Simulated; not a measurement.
## PtSe2 under a change: biaxial strain −0.29 %, plane normal [001], relaxed out of plane

The parent structure is PtSe2 in the CdI2 type structure (space group P-3m1, No. 164; a = 3.735 Å, c = 5.207 Å; layered, stacked along the Cartesian z axis; relaxed with 0.1 eV smearing). Axes: x lies along a and z along c of the hexagonal cell.

One thing is altered: compressive biaxial strain of 0.29 % in the plane normal to [001], as in epitaxy on a mismatched substrate; the out-of-plane cell vector and the atoms relax.

All numbers come from r2SCAN+rVV10, no spin-orbit coupling. Γ-centred 18×18×11 mesh, Fermi–Dirac width 0.1 eV.

| quantity | base | changed | shift |
|---|---|---|---|
| volume per atom | 20.97 Å³ | 21.00 Å³ | +0.03 Å³ |
| shortest interatomic distance | 251.6 pm | 251.4 pm | -0.2 pm |
| band gap | zero | zero | – |
| out-of-plane strain | – | +0.73 % | – |
| mean in-plane stress (compression positive) | – | +0.5 GPa | – |

Cost of the whole job for the changed cell (relaxation, final SCF and bands): roughly 5 core-minutes.

With Pt present, leaving out spin-orbit coupling can change the band edges. Whether these cells are dynamically stable was not tested. The final runs are not spin-polarised. The zero gap is expected, as bulk PtSe2 is a semimetal. The cell is sensitive to mesh and smearing: on a 14×14×9 mesh with 0.05 eV smearing, the unstrained crystal relaxes to c = 5.256 Å and 21.12 Å³ per atom. That difference is larger than the strain's effect on c and on the volume, so the size of both shifts, and the sign of the small volume change, are uncertain.
